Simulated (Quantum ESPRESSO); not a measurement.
**Convergence test for a (111) slab of Tl (cut from a parent of space group no. 194; 12 atoms in the cell)**

```xyz
12
Lattice="6.1181 0.0000 0.0000 3.0591 5.9702 0.0000 0.0000 0.0000 21.1872" Properties=species:S:1:pos:R:3 pbc="T T T"
Tl     5.6083     0.5406     6.8352
Tl     6.6280     3.7870     6.0000
Tl     2.5492     0.0182     8.5056
Tl     3.5689     3.2645     7.6704
Tl     8.6674     5.4659    10.1760
Tl     6.6280     2.7420     9.3408
Tl     5.6083     4.9435    11.8464
Tl     3.5689     2.2196    11.0112
Tl     2.5492     4.4210    13.5168
Tl     6.6280     1.6971    12.6816
Tl     5.6083     3.8985    15.1872
Tl     3.5689     1.1746    14.3520
```

Level of theory: PBE, PseudoDojo standard norm-conserving (PBE) pseudopotentials (plane waves; Quantum ESPRESSO).

The starting cell comes from a database of computed structures (which also holds hypothetical and non-ambient phases and stackings), without a prior relaxation at this level. The slab is cut from that crystal, and its faces are unrelaxed. Its lattice was rescaled in the plane by a random factor within 2.5 % of one.

Held fixed: occupations = smearing; smearing = mp; degauss = 0.0036749 Ry; potentials = {Tl: Tl.upf}; K_POINTS = automatic 4 3 1 0 0 0; conv_thr = 1e-10 Ry; mixing_beta = 0.3.

ΔF is the free energy per atom less that of the last row (65 Ry).

| ecutwfc | ΔF (meV/atom) | largest force (eV/Å) | plane waves | iterations |
|---|---|---|---|---|
| 26 Ry | 13564.6 | 0.335 | 11716 | 18 |
| 32 Ry | 3490.2 | 0.276 | 16051 | 17 |
| 39 Ry | 528.3 | 0.264 | 21571 | 18 |
| 46 Ry | 49.4 | 0.267 | 27563 | 15 |
| 65 Ry | 0.00 | 0.266 | 46254 | 16 |

Energy within 10 meV/atom of the last row: only the last setting itself: the one before it still differs by 49 meV/atom, so the series does not show convergence to this tolerance.

Largest force within 0.005 eV/Å of the last row: from ecutwfc = 39 Ry on; the one before it is off by 0.0094 eV/Å. The value it settles on is 0.266 eV/Å at this level of theory and with the other settings as held.
